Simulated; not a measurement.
A structure of Ca3(Si,Ge)O alloy cell Ca6GeO2Si (antiperovskite start) off equilibrium:

```yaml
crystal:
  lattice:
    - [4.72756, 4.72756, 4.72756]
    - [-4.72756, 4.72756, -4.72756]
    - [-4.72756, 4.72756, 4.72756]
  atoms:
    - { symbol: Ca, position: [0.25000, 0.25000, 0.50000] }
    - { symbol: Ca, position: [0.25000, 0.75000, 0.00000] }
    - { symbol: Ca, position: [0.75000, 0.25000, 0.00000] }
    - { symbol: Ca, position: [0.75000, 0.75000, 0.50000] }
    - { symbol: Ca, position: [0.25000, 0.50000, 0.75000] }
    - { symbol: Ca, position: [0.25000, 0.00000, 0.25000] }
    - { symbol: Ca, position: [0.75000, 0.50000, 0.25000] }
    - { symbol: Ca, position: [0.75000, 0.00000, 0.75000] }
    - { symbol: Ca, position: [0.50000, 0.75000, 0.25000] }
    - { symbol: Ca, position: [0.50000, 0.25000, 0.75000] }
    - { symbol: Ca, position: [0.00000, 0.75000, 0.75000] }
    - { symbol: Ca, position: [0.00000, 0.25000, 0.25000] }
    - { symbol: Ge, position: [0.00000, 0.50000, 0.50000] }
    - { symbol: Ge, position: [0.00000, 0.00000, 0.00000] }
    - { symbol: Si, position: [0.50000, 0.50000, 0.00000] }
    - { symbol: Si, position: [0.50000, 0.00000, 0.50000] }
    - { symbol: O, position: [0.50000, 0.50000, 0.50000] }
    - { symbol: O, position: [0.50000, 0.00000, 0.00000] }
    - { symbol: O, position: [0.00000, 0.50000, 0.00000] }
    - { symbol: O, position: [0.00000, 0.00000, 0.50000] }
```

All values below come from PBE (plane waves to 420 eV, PAW). Scalar-relativistic, without spin–orbit coupling. Its k-point mesh 3×3×3, Fermi–Dirac width 0.01 eV.

**Question.** What forces act on the atoms (eV/Å, in the order given), and what is the pressure?

**Answer.** 
```json
[
 {"atom": "Ca1", "Fx": "0.055", "Fy": "0.000", "Fz": "0.000"},
 {"atom": "Ca2", "Fx": "0.055", "Fy": "0.000", "Fz": "0.000"},
 {"atom": "Ca3", "Fx": "-0.055", "Fy": "0.000", "Fz": "0.000"},
 {"atom": "Ca4", "Fx": "-0.055", "Fy": "0.000", "Fz": "0.000"},
 {"atom": "Ca5", "Fx": "0.000", "Fy": "0.055", "Fz": "0.000"},
 {"atom": "Ca6", "Fx": "0.000", "Fy": "0.055", "Fz": "0.000"},
 {"atom": "Ca7", "Fx": "0.000", "Fy": "-0.055", "Fz": "0.000"},
 {"atom": "Ca8", "Fx": "0.000", "Fy": "-0.055", "Fz": "0.000"},
 {"atom": "Ca9", "Fx": "0.000", "Fy": "0.000", "Fz": "0.000"},
 {"atom": "Ca10", "Fx": "0.000", "Fy": "0.000", "Fz": "0.000"},
 {"atom": "Ca11", "Fx": "0.000", "Fy": "0.000", "Fz": "0.000"},
 {"atom": "Ca12", "Fx": "0.000", "Fy": "0.000", "Fz": "0.000"},
 {"atom": "Ge13", "Fx": "0.000", "Fy": "0.000", "Fz": "0.000"},
 {"atom": "Ge14", "Fx": "0.000", "Fy": "0.000", "Fz": "0.000"},
 {"atom": "Si15", "Fx": "0.000", "Fy": "0.000", "Fz": "0.000"},
 {"atom": "Si16", "Fx": "0.000", "Fy": "0.000", "Fz": "0.000"},
 {"atom": "O17", "Fx": "0.000", "Fy": "0.000", "Fz": "0.000"},
 {"atom": "O18", "Fx": "0.000", "Fy": "0.000", "Fz": "0.000"},
 {"atom": "O19", "Fx": "0.000", "Fy": "0.000", "Fz": "0.000"},
 {"atom": "O20", "Fx": "0.000", "Fy": "0.000", "Fz": "0.000"}
]
```

Pressure: -0.07 GPa.
